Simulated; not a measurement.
# Σ41 (338) [1-10] symmetric tilt, annealed from start 2, in Si (diamond structure)

Prepared with modified Tersoff potential of Kumagai et al. (Si.tersoff.mod) (LAMMPS): 40 ps at 1250 K, cooling over 40 ps and minimisation with the cell free along the normal, at the potential's lattice parameter; then scaled to the PBE one. Geometry as solved with PBE, support functions at accuracy medium on the grid of 420 eV in the unnamed code.

```xyz
688
Lattice="35.03 0.00 0.00 0.00 15.47 0.00 0.00 0.00 26.38" Properties=species:S:1:pos:R:3 pbc="T T T"
Si     0.33     0.28     1.51
Si     1.82     2.10     1.17
Si     3.14     2.16     3.12
Si     9.61    15.01     0.82
Si     8.58     0.14     2.94
Si     6.19     0.15     2.86
Si     5.38     0.24     5.09
Si     3.11     0.26     4.53
Si     1.86     0.35     6.50
Si    16.13     2.85     0.73
Si    14.95     2.21     2.67
Si    12.59     2.16     2.25
Si    11.61     2.14     4.39
Si     9.25     2.14     4.12
Si     8.34     2.16     6.40
Si     6.00     2.13     6.34
Si     4.84     2.18     8.43
Si     2.56     2.23     7.73
Si     1.35     2.28     9.70
Si    21.42     0.20     2.55
Si    19.08     0.21     2.16
Si    17.98     0.23     4.23
Si    15.65     0.23     3.79
Si    14.63     0.23     5.92
Si    12.28     0.22     5.59
Si    11.29     0.23     7.72
Si     8.93     0.25     7.68
Si     7.82     0.24     9.85
Si     5.42     0.23     9.68
Si     4.09     0.21    11.68
Si     1.82     0.40    11.01
Si     1.64    13.40    14.26
Si    27.68     2.36     1.87
Si    25.16     3.15     1.51
Si    24.39     2.33     3.71
Si    22.03     2.11     3.79
Si    20.99     2.15     5.85
Si    18.68     2.17     5.40
Si    17.67     2.17     7.52
Si    15.34     2.14     7.16
Si    14.32     2.15     9.26
Si    12.01     2.17     8.81
Si    10.93     2.18    10.84
Si     8.57     2.16    11.01
Si     8.72     2.11    13.41
Si     3.84     2.11    13.06
Si    31.04    13.29     0.83
Si    30.73     0.69     3.16
Si    28.37     0.36     2.94
Si    27.43     0.32     5.12
Si    25.09     0.35     4.87
Si    24.04     0.28     7.06
Si    21.69     0.20     6.92
Si    20.71     0.20     9.06
Si    18.39     0.21     8.62
Si    17.34     0.21    10.69
Si    15.00     0.21    10.40
Si    13.85     0.22    12.43
Si    11.59     0.23    11.94
Si    10.13     0.23    13.73
Si    34.01     2.01     2.44
Si    33.75     2.22     4.79
Si    31.41     2.56     4.42
Si    30.38     2.38     6.53
Si    28.04     2.25     6.34
Si    26.98     2.25     8.46
Si    24.64     2.21     8.31
Si    23.70     2.15    10.50
Si    21.33     2.14    10.27
Si    20.23     2.14    12.38
Si    17.89     2.10    11.99
Si    16.68     1.46    13.93
Si    14.39     2.11    13.93
Si    34.54     0.31     6.01
Si    33.37     0.28     8.08
Si    31.04     0.43     7.76
Si    29.92     0.35     9.86
Si    27.60     0.31     9.61
Si    26.88     0.29    11.88
Si    24.44     0.30    11.84
Si    23.25     0.90    13.91
Si    20.90     0.27    13.90
Si    34.07     2.21     9.22
Si    32.91     2.18    11.26
Si    30.61     2.32    10.93
Si    30.00     3.00    13.09
Si    27.74     2.28    12.89
Si     5.26     2.16     2.05
Si    33.16     0.25    12.54
Si    11.96     0.16     0.75
Si    18.41     2.18     0.72
Si    22.61     0.73    27.00
Si     0.21     3.82     1.51
Si     2.74     7.14    26.36
Si     2.94     5.99     3.34
Si     9.62     4.77     0.84
Si     8.65     4.16     2.97
Si     6.29     4.08     2.97
Si     5.44     4.06     5.17
Si     3.19     4.04     4.57
Si     1.90     4.11     6.50
Si    16.16     5.32     0.73
Si    15.00     5.97     2.68
Si    12.66     6.02     2.28
Si    11.65     6.03     4.42
Si     9.29     6.02     4.31
Si     8.32     6.03     6.50
Si     5.99     6.01     6.37
Si     4.82     6.04     8.42
Si     2.53     6.06     7.73
Si     1.31     6.12     9.71
Si    21.43     3.95     2.50
Si    19.12     4.06     2.18
Si    17.97     4.08     4.23
Si    15.60     4.08     3.96
Si    14.60     4.08     6.05
Si    12.27     4.08     5.59
Si    11.26     4.09     7.70
Si     8.90     4.07     7.69
Si     7.79     4.10     9.89
Si     5.38     4.12     9.74
Si     4.03     4.15    11.79
Si     1.83     4.20    10.97
Si     0.60     3.66    12.90
Si    27.72     6.08     1.87
Si    25.42     5.66     1.68
Si    24.42     6.09     3.78
Si    22.08     5.94     3.61
Si    21.01     6.01     5.71
Si    18.68     6.01     5.38
Si    17.68     6.01     7.50
Si    15.33     6.04     7.13
Si    14.31     6.04     9.23
Si    12.00     6.02     8.80
Si    10.93     6.01    10.83
Si     8.58     6.05    10.99
Si     8.76     6.08    13.40
Si     4.00     6.18    13.11
Si    31.91     1.65     1.29
Si    30.82     4.63     3.16
Si    28.50     4.23     3.06
Si    27.41     4.18     5.15
Si    25.04     4.20     5.03
Si    24.00     4.17     7.17
Si    21.66     4.12     6.95
Si    20.69     4.11     9.09
Si    18.34     4.10     8.76
Si    17.28     4.10    10.88
Si    14.96     4.11    10.42
Si    13.85     4.09    12.49
Si    11.54     4.10    12.06
Si     9.97     4.09    13.81
Si     0.60     5.83     2.76
Si    34.15     6.08     4.71
Si    31.77     6.39     4.38
Si    30.53     6.27     6.45
Si    28.14     6.13     6.27
Si    27.04     6.06     8.41
Si    24.68     6.10     8.35
Si    23.72     6.09    10.61
Si    21.36     6.05    10.28
Si    20.32     6.04    12.42
Si    17.95     6.09    12.01
Si    16.69     6.73    13.92
Si    14.40     6.08    13.92
Si    34.59     4.13     5.96
Si    33.42     4.15     8.02
Si    31.09     4.30     7.62
Si    30.02     4.21     9.68
Si    27.64     4.16     9.68
Si    26.64     4.11    11.88
Si    24.28     4.06    11.78
Si    23.19     3.41    13.89
Si    20.86     4.03    13.90
Si    34.05     6.08     9.23
Si    32.99     6.04    11.31
Si    30.71     6.11    10.84
Si    29.73     5.40    12.79
Si    27.50     6.02    12.95
Si     5.14     6.01     2.25
Si    33.37     4.05    12.54
Si    11.96     4.14     0.76
Si    18.44     5.97     0.71
Si    22.78     3.19     0.72
Si     0.71     7.67     1.32
Si     3.06     9.49    26.15
Si     3.08     9.95     3.32
Si     9.64     7.28     0.83
Si     8.65     7.88     2.98
Si     6.30     7.89     3.06
Si     5.40     7.96     5.22
Si     3.15     7.95     4.61
Si     1.90     8.04     6.56
Si    16.12    10.59     0.73
Si    14.94     9.95     2.67
Si    12.58     9.90     2.25
Si    11.59     9.90     4.40
Si     9.23     9.91     4.13
Si     8.30     9.91     6.41
Si     5.96     9.93     6.36
Si     4.78     9.96     8.42
Si     2.46     9.98     7.79
Si     1.21     9.98     9.75
Si    21.40     7.92     2.58
Si    19.07     7.95     2.17
Si    17.97     7.97     4.24
Si    15.65     7.97     3.79
Si    14.63     7.97     5.92
Si    12.27     7.97     5.59
Si    11.28     7.97     7.72
Si     8.92     7.99     7.67
Si     7.82     7.99     9.84
Si     5.42     8.01     9.64
Si     4.15     8.05    11.66
Si     1.91     8.05    10.89
Si     1.96     6.77    14.28
Si    28.79     9.93     1.62
Si    24.82    11.02     1.42
Si    24.39    10.09     3.69
Si    22.04     9.83     3.81
Si    20.99     9.89     5.86
Si    18.68     9.90     5.40
Si    17.67     9.92     7.51
Si    15.33     9.88     7.15
Si    14.31     9.89     9.25
Si    12.00     9.92     8.81
Si    10.93     9.93    10.84
Si     8.57     9.90    11.01
Si     8.75     9.84    13.40
Si     3.85     9.94    13.07
Si    30.96     5.52     0.83
Si    31.01     8.36     3.26
Si    28.61     8.02     2.99
Si    27.48     8.06     5.08
Si    25.12     8.10     4.83
Si    24.07     8.02     7.03
Si    21.71     7.93     6.92
Si    20.73     7.96     9.05
Si    18.40     7.96     8.61
Si    17.35     7.95    10.68
Si    15.01     7.96    10.39
Si    13.86     7.96    12.42
Si    11.61     7.97    11.92
Si    10.17     7.96    13.72
Si     0.65     9.74     2.66
Si    34.16     9.96     4.67
Si    31.71    10.33     4.33
Si    30.55    10.15     6.47
Si    28.17     9.97     6.29
Si    27.06     9.92     8.41
Si    24.70     9.93     8.27
Si    23.78     9.93    10.48
Si    21.38     9.91    10.26
Si    20.26     9.89    12.37
Si    17.91     9.84    11.98
Si    16.69     9.20    13.92
Si    14.40     9.85    13.93
Si    34.61     8.04     6.00
Si    33.41     8.03     8.06
Si    31.09     8.18     7.69
Si    29.97     8.09     9.79
Si    27.64     7.97     9.61
Si    26.85     8.03    11.86
Si    24.42     8.08    11.82
Si    23.24     8.67    13.89
Si    20.90     8.02    13.89
Si    33.88     9.95     9.37
Si    32.64     9.87    11.47
Si    30.24     9.98    11.18
Si    31.02     5.97    14.63
Si    28.13     9.92    12.63
Si     5.30     9.85     2.23
Si    33.51     7.96    12.58
Si    11.98     7.90     0.76
Si    18.40     9.92     0.72
Si    22.56     8.42    27.00
Si     0.32    11.74     1.46
Si     2.60    11.23    27.64
Si     2.87    13.73     3.33
Si     9.60    12.51     0.83
Si     8.57    11.92     2.95
Si     6.18    11.90     2.96
Si     5.42    11.89     5.18
Si     3.16    11.87     4.70
Si     1.86    11.94     6.62
Si    16.14    13.06     0.73
Si    14.98    13.70     2.68
Si    12.64    13.75     2.27
Si    11.61    13.77     4.41
Si     9.23    13.77     4.29
Si     8.29    13.78     6.50
Si     5.95    13.82     6.36
Si     4.75    13.82     8.41
Si     2.41    13.92     7.82
Si     1.14    13.93     9.83
Si    21.36    11.68     2.57
Si    19.07    11.79     2.20
Si    17.95    11.82     4.25
Si    15.59    11.82     3.97
Si    14.58    11.82     6.05
Si    12.25    11.83     5.59
Si    11.25    11.83     7.70
Si     8.88    11.83     7.69
Si     7.77    11.84     9.88
Si     5.36    11.89     9.69
Si     4.04    11.88    11.72
Si     1.81    11.95    10.88
Si     0.64    11.84    12.87
Si    27.71    13.78     1.84
Si    25.39    13.41     1.66
Si    24.42    13.82     3.78
Si    22.08    13.68     3.61
Si    21.02    13.75     5.71
Si    18.68    13.75     5.38
Si    17.67    13.74     7.50
Si    15.33    13.78     7.14
Si    14.31    13.77     9.24
Si    12.00    13.75     8.80
Si    10.94    13.75    10.84
Si     8.58    13.78    11.00
Si     8.72    13.82    13.40
Si     3.81    13.77    13.14
Si    31.11     9.44     1.10
Si    30.90    12.39     3.14
Si    28.59    11.93     3.00
Si    27.46    11.87     5.11
Si    25.08    11.93     5.02
Si    24.04    11.90     7.16
Si    21.69    11.86     6.95
Si    20.70    11.85     9.08
Si    18.35    11.84     8.75
Si    17.28    11.84    10.87
Si    14.97    11.84    10.42
Si    13.85    11.82    12.50
Si    11.54    11.84    12.06
Si     9.97    11.83    13.81
Si     0.55    13.74     2.75
Si    34.08    13.87     4.70
Si    31.67    14.22     4.37
Si    30.50    13.99     6.50
Si    28.13    13.85     6.26
Si    27.04    13.84     8.40
Si    24.68    13.84     8.35
Si    23.77    13.80    10.63
Si    21.39    13.76    10.30
Si    20.33    13.77    12.42
Si    17.95    13.82    12.01
Si    16.70    14.46    13.92
Si    14.41    13.81    13.93
Si    34.59    11.92     6.00
Si    33.38    11.89     8.08
Si    31.06    12.04     7.76
Si    29.92    11.93     9.85
Si    27.61    11.88     9.57
Si    26.93    11.86    11.83
Si    24.47    11.80    11.81
Si    23.27    11.18    13.88
Si    20.90    11.78    13.89
Si    33.84    13.82     9.37
Si    32.59    13.76    11.46
Si    30.17    13.87    11.19
Si    32.52    13.70    15.98
Si    28.08    13.82    12.64
Si     4.90    13.73     2.01
Si    33.34    11.82    12.58
Si    11.94    11.87     0.76
Si    18.43    13.69     0.71
Si    22.58    10.88     0.74
Si    34.38    -0.01    25.81
Si     2.49     2.13    24.94
Si     8.40     0.14    25.15
Si     5.95     0.16    25.19
Si     5.15     0.21    22.98
Si     2.84     0.23    23.41
Si     1.75     0.19    21.25
Si    14.89     2.21    25.20
Si    12.53     2.17    25.63
Si    11.43     2.15    23.54
Si     9.06     2.17    23.99
Si     8.12     2.18    21.75
Si     5.75     2.17    21.85
Si     4.68     2.16    19.72
Si     2.33     2.15    20.05
Si     1.20     2.20    17.92
Si    21.23     0.22    25.21
Si    18.94     0.21    25.64
Si    17.85     0.22    23.56
Si    15.55     0.23    24.06
Si    14.48     0.23    21.95
Si    12.12     0.23    22.31
Si    11.11     0.23    20.19
Si     8.76     0.24    20.54
Si     7.71     0.24    18.43
Si     5.33     0.22    18.52
Si     4.20     0.21    16.42
Si     1.87     0.25    16.84
Si     1.48     1.49    13.11
Si    27.93     1.99    25.92
Si    25.57     1.71    25.99
Si    24.35     2.15    23.97
Si    21.97     2.09    23.98
Si    20.89     2.13    21.95
Si    18.58     2.16    22.42
Si    17.52     2.16    20.32
Si    15.17     2.13    20.69
Si    14.12     2.14    18.59
Si    11.78     2.15    19.00
Si    10.69     2.14    16.92
Si     8.33     2.10    17.12
Si     7.22     1.46    15.09
Si     4.93     2.09    15.18
Si    32.10    15.27    26.28
Si    30.96     0.03    24.22
Si    28.68     0.05    24.79
Si    27.45     0.11    22.71
Si    25.06     0.24    22.76
Si    23.93     0.19    20.66
Si    21.58     0.16    20.88
Si    20.58     0.17    18.76
Si    18.24     0.20    19.22
Si    17.19     0.21    17.15
Si    14.82     0.21    17.43
Si    13.66     0.22    15.39
Si    11.33     0.22    15.75
Si    35.00     2.01    24.72
Si    33.88     2.04    22.62
Si    31.55     1.93    22.95
Si    30.36     2.04    20.92
Si    28.03     2.08    21.50
Si    26.87     2.06    19.44
Si    24.53     2.17    19.57
Si    23.60     2.13    17.37
Si    21.23     2.12    17.58
Si    20.18     2.13    15.44
Si    17.84     2.09    15.87
Si    34.43     0.11    21.39
Si    33.31     0.15    19.29
Si    30.98     0.11    19.73
Si    29.76     0.17    17.73
Si    27.48     0.15    18.20
Si    26.70     0.12    15.98
Si    24.30     0.26    16.02
Si    33.80     2.11    18.01
Si    32.41     2.11    15.96
Si    29.98     2.06    16.30
Si    27.71     2.11    15.23
Si     4.94     2.15    26.05
Si    33.36     0.19    14.86
Si    34.19     3.94    25.81
Si     1.99     6.15    24.35
Si     8.40     4.17    25.19
Si     5.93     4.17    25.25
Si     5.12     4.12    23.04
Si     2.80     4.08    23.50
Si     1.75     4.06    21.31
Si    14.96     5.96    25.18
Si    12.62     6.00    25.61
Si    11.51     6.00    23.52
Si     9.14     5.98    23.82
Si     8.16     5.99    21.67
Si     5.80     6.02    21.84
Si     4.77     6.02    19.72
Si     2.45     5.95    20.03
Si     1.44     6.00    17.93
Si    21.48     3.97    25.28
Si    19.16     4.06    25.64
Si    17.92     4.07    23.63
Si    15.55     4.07    23.90
Si    14.48     4.07    21.84
Si    12.14     4.07    22.31
Si    11.13     4.08    20.19
Si     8.78     4.06    20.44
Si     7.72     4.08    18.28
Si     5.39     4.07    18.52
Si     4.43     4.08    16.36
Si     2.08     4.07    16.76
Si     0.93     4.82    14.89
Si    28.77     5.83    26.16
Si    24.61     7.24    26.40
Si    24.31     6.23    24.15
Si    21.98     5.99    24.15
Si    20.89     6.00    22.07
Si    18.57     6.00    22.44
Si    17.53     5.99    20.34
Si    15.18     6.03    20.72
Si    14.14     6.03    18.61
Si    11.81     6.02    19.02
Si    10.73     6.03    16.95
Si     8.39     6.09    17.18
Si     7.33     6.73    15.14
Si     5.09     6.08    15.20
Si    31.89     3.63    26.23
Si    30.81     3.78    24.16
Si    28.52     3.94    24.73
Si    27.37     4.07    22.66
Si    25.01     4.20    22.97
Si    23.92     4.15    20.77
Si    21.56     4.09    20.86
Si    20.57     4.08    18.73
Si    18.21     4.08    19.08
Si    17.15     4.09    16.96
Si    14.81     4.09    17.43
Si    13.67     4.09    15.37
Si    11.31     4.09    15.75
Si    34.70     5.92    24.60
Si    33.69     5.91    22.50
Si    31.39     5.77    22.96
Si    30.29     5.89    20.89
Si    27.98     5.97    21.38
Si    26.84     5.99    19.32
Si    24.51     6.01    19.41
Si    23.58     6.04    17.17
Si    21.23     6.02    17.52
Si    20.21     6.03    15.40
Si    17.86     6.08    15.86
Si    34.42     3.98    21.39
Si    33.31     4.01    19.30
Si    30.96     3.99    19.68
Si    29.71     3.97    17.68
Si    27.45     3.99    18.25
Si    26.52     3.97    16.11
Si    24.17     4.00    16.03
Si    34.09     5.89    18.07
Si    33.92     5.69    15.71
Si    29.56     5.95    16.40
Si    27.43     5.97    15.30
Si     4.99     6.16    26.31
Si    32.45     4.12    14.71
Si    34.19     7.81    25.90
Si     2.05     9.86    24.14
Si     8.52     7.87    25.11
Si     6.13     7.93    25.22
Si     5.13     7.94    23.03
Si     2.75     7.96    23.02
Si     1.70     7.95    20.94
Si    14.89     9.94    25.20
Si    12.53     9.90    25.63
Si    11.46     9.89    23.52
Si     9.11     9.91    23.95
Si     8.14     9.89    21.72
Si     5.77     9.84    21.78
Si     4.67     9.87    19.66
Si     2.27     9.88    19.68
Si     1.22     9.93    17.42
Si    21.22     7.94    25.19
Si    18.92     7.95    25.63
Si    17.86     7.95    23.55
Si    15.56     7.96    24.06
Si    14.49     7.96    21.95
Si    12.14     7.95    22.32
Si    11.15     7.95    20.20
Si     8.82     7.96    20.55
Si     7.77     7.97    18.45
Si     5.42     7.95    18.53
Si     4.36     7.96    16.42
Si     2.03     7.84    16.48
Si     0.77     8.20    12.89
Si    27.87     9.73    25.85
Si    25.54     9.48    26.07
Si    24.38     9.90    24.00
Si    21.99     9.82    23.98
Si    20.90     9.87    21.95
Si    18.59     9.89    22.42
Si    17.52     9.91    20.33
Si    15.17     9.87    20.70
Si    14.13     9.88    18.60
Si    11.79     9.89    19.00
Si    10.71     9.88    16.93
Si     8.36     9.83    17.13
Si     7.27     9.19    15.11
Si     5.01     9.85    15.13
Si    31.85     7.57    26.28
Si    30.90     7.73    24.13
Si    28.63     7.77    24.74
Si    27.41     7.86    22.67
Si    25.03     7.99    22.76
Si    23.93     7.95    20.65
Si    21.58     7.91    20.86
Si    20.58     7.94    18.74
Si    18.24     7.95    19.22
Si    17.20     7.95    17.14
Si    14.82     7.95    17.43
Si    13.67     7.96    15.38
Si    11.35     7.96    15.75
Si    34.80     9.71    24.61
Si    33.76     9.76    22.50
Si    31.46     9.66    22.89
Si    30.31     9.75    20.88
Si    28.00     9.83    21.47
Si    26.85     9.89    19.40
Si    24.52     9.95    19.55
Si    23.62     9.95    17.34
Si    21.24     9.91    17.56
Si    20.19     9.89    15.43
Si    17.85     9.84    15.87
Si    34.39     7.84    21.29
Si    33.31     7.85    19.17
Si    30.97     7.81    19.67
Si    29.68     7.88    17.72
Si    27.41     7.98    18.20
Si    26.62     8.05    15.99
Si    24.24     8.08    16.02
Si    33.84     9.81    17.91
Si    32.42     9.65    15.93
Si    30.05     9.81    16.42
Si    27.99     9.84    15.05
Si     5.35     9.88    26.26
Si    32.76     7.57    14.76
Si    34.24    11.64    25.81
Si     2.54    13.65    24.57
Si     8.44    11.91    25.14
Si     6.02    11.87    25.19
Si     5.17    11.75    22.97
Si     2.84    11.81    23.12
Si     1.74    11.77    21.03
Si    14.93    13.70    25.17
Si    12.59    13.74    25.60
Si    11.48    13.76    23.51
Si     9.09    13.76    23.80
Si     8.11    13.73    21.64
Si     5.75    13.72    21.79
Si     4.68    13.73    19.67
Si     2.32    13.75    19.95
Si     1.24    13.69    17.82
Si    21.45    11.72    25.23
Si    19.13    11.78    25.64
Si    17.91    11.80    23.63
Si    15.54    11.81    23.90
Si    14.47    11.82    21.84
Si    12.13    11.82    22.30
Si    11.11    11.82    20.18
Si     8.76    11.80    20.42
Si     7.69    11.82    18.25
Si     5.34    11.81    18.48
Si     4.39    11.82    16.32
Si     2.00    11.94    16.29
Si     1.62    10.07    14.03
Si    28.83    13.57    26.18
Si    24.62    14.99    26.37
Si    24.32    13.96    24.15
Si    21.98    13.74    24.15
Si    20.88    13.73    22.08
Si    18.55    13.73    22.44
Si    17.50    13.73    20.35
Si    15.15    13.77    20.72
Si    14.11    13.77    18.61
Si    11.77    13.76    19.01
Si    10.69    13.77    16.94
Si     8.34    13.83    17.15
Si     7.25    14.48    15.11
Si     4.99    13.81    15.19
Si    31.95    11.38    26.25
Si    30.86    11.51    24.17
Si    28.57    11.69    24.73
Si    27.40    11.81    22.67
Si    25.03    11.94    22.97
Si    23.92    11.89    20.78
Si    21.56    11.84    20.87
Si    20.55    11.83    18.74
Si    18.19    11.83    19.09
Si    17.14    11.83    16.96
Si    14.80    11.83    17.43
Si    13.67    11.83    15.37
Si    11.31    11.83    15.75
Si    35.14    13.55    24.71
Si    33.91    13.62    22.63
Si    31.55    13.53    23.07
Si    30.41    13.64    20.98
Si    28.06    13.69    21.42
Si    26.90    13.69    19.35
Si    24.55    13.74    19.42
Si    23.63    13.73    17.17
Si    21.26    13.73    17.52
Si    20.23    13.77    15.41
Si    17.87    13.81    15.86
Si    34.43    11.71    21.34
Si    33.30    11.71    19.25
Si    30.99    11.71    19.74
Si    29.81    11.76    17.73
Si    27.51    11.77    18.14
Si    26.82    11.78    15.87
Si    24.37    11.77    15.96
Si    33.85    13.68    18.04
Si     0.74     0.05    14.81
Si    30.09    13.71    16.42
Si    27.99    13.74    15.07
Si     4.71    13.70    26.00
Si    32.84    11.68    14.83
```
